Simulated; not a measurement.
## Effect of H interstitial (started 1.65 Å from the nearest host atom), symmetric start on SrVO3

Take a 20-atom supercell of SrVO$_{3}$ in the cubic perovskite structure (space group Pm-3m, No. 221; a = 3.810 Å) at its relaxed geometry as the base.

Modification: one H atom is added in an open site, starting 1.65 Å from the nearest host atom, atoms relaxed at fixed cell.

All numbers come from Kohn–Sham DFT with the PBEsol functional, run with PAW and 420 eV plane waves, without spin-orbit coupling, earlier PAW set. k-mesh 6×6×6 (Γ-centred); smearing 0.05 eV (Fermi–Dirac).

The pressure goes from zero to 4.3 GPa and the total moment of the cell comes out as 0.0 μB. The added atom ends on the line between a V atom at 1.51 Å and a Sr atom at 2.06 Å; it is not two-coordinate, as three O atoms around it lie closer than the Sr.

Other magnetic orders, which the real material may have, were not ruled out. In so small a cell the defect repeats every few ångströms: this is an ordered compound, not a dilute defect. The defect started on the symmetric site and kept its symmetry, so it may sit on a saddle. Starting moments died away, wholly or in part, for H interstitial (started 1.65 Å from the nearest host atom) and the base; another magnetic solution may exist. No Hubbard U is applied, and correlation can decide whether such a compound is a metal. Spin-polarised in the final run: H interstitial (started 1.65 Å from the nearest host atom); the other runs are not. An odd electron count without spin: SrVO3. The defect cell is spin-polarised and ends with 0.0 μB.
